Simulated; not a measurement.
A structure of Ir 3C slid on a slip plane off equilibrium:

```
CELL_PARAMETERS angstrom
      2.73711     0.00000     0.00000
     -1.36855     2.37040     0.00000
      0.54742     0.00000    20.11355
ATOMIC_POSITIONS crystal
  Ir 0.00000 0.00000 0.00000
  Ir 0.31111 0.66667 0.11111
  Ir 0.62222 0.33333 0.22222
  Ir 0.93333 0.00000 0.33333
  Ir 0.24444 0.66667 0.44444
  Ir 0.55556 0.33333 0.55556
  Ir 0.86667 0.00000 0.66667
  Ir 0.17778 0.66667 0.77778
  Ir 0.48889 0.33333 0.88889
```

All values below come from PBE (plane waves to 420 eV, PAW). Scalar-relativistic, without spin–orbit coupling. Its k-point mesh 21×21×3, Fermi–Dirac width 0.05 eV.

Q: What forces act on the atoms (eV/Å, in the order given)?

A: 
```
atom      Fx      Fy      Fz
----  ------  ------  ------
Ir1   -0.772  -0.549   1.196
Ir2   -0.138  -0.006  -0.003
Ir3   -0.067  -0.005  -0.016
Ir4    0.013  -0.001  -0.002
Ir5    0.000   0.000   0.000
Ir6   -0.013   0.001   0.002
Ir7    0.067   0.005   0.016
Ir8    0.138   0.006   0.003
Ir9    0.772   0.549  -1.196
```
